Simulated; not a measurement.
```
CdSn26Te
1.0
    4.71039     0.00000     0.00000
    0.00000     6.65201     0.00000
    0.00000     0.00000    33.06439
Sn Cd Te
26 1 1
Cartesian
  0.00000   0.12781   0.13715
  2.35520   1.77733  -0.06185
  2.35520   3.25960   2.39688
  0.00000   4.92612   2.37679
  0.00000  -0.03184   4.72526
  2.35520   1.63435   4.76772
  2.35520   3.29719   7.11770
  0.00000   4.96399   7.09419
  0.00000  -0.03025   9.45746
  2.35520   1.63572   9.47046
  2.35520   3.29896  11.82439
  0.00000   4.96248  11.81870
  0.00000  -0.02838  14.17822
  2.35520   1.63508  14.17822
  2.35520   3.29896  16.53205
  0.00000   4.96248  16.53774
  0.00000  -0.03025  18.89898
  2.35520   1.63572  18.88598
  2.35520   3.29719  21.23874
  0.00000   4.96399  21.26225
  0.00000  -0.03184  23.63118
  2.35520   1.63435  23.58872
  2.35520   3.25960  25.95956
  0.00000   4.92612  25.97965
  0.00000   0.12781  28.21929
  2.35520   1.77733  28.41829
  2.35520   3.41523  30.71042
  0.00000   5.18118  30.71042
```

Level of theory: PBE (plane waves to 420 eV, PAW). Spin–orbit coupling is left out; with elements this heavy it can move edges by tenths of an eV. Its k-point mesh 7×5×1, Fermi–Dirac width 0.01 eV.

Q: This cell holds two materials in layers. Name them, and give its gap.

A: A (110) superlattice of 13 layers of Sn and 1 of CdTe (both in the zinc blende type), in-plane lattice that of Sn; the cell holds Sn26Cd1Te1; the substrate's cell, relaxed on its own mesh, departs from cubic by 0.1 %.
The strain of bulk CdTe held on this lattice, in plane and along the normal is +0.66 and +0.52 %, then -0.49 % and the PBE gap of the superlattice over the mesh and listed points off it is closed, bands overlapping by 0.4 eV.
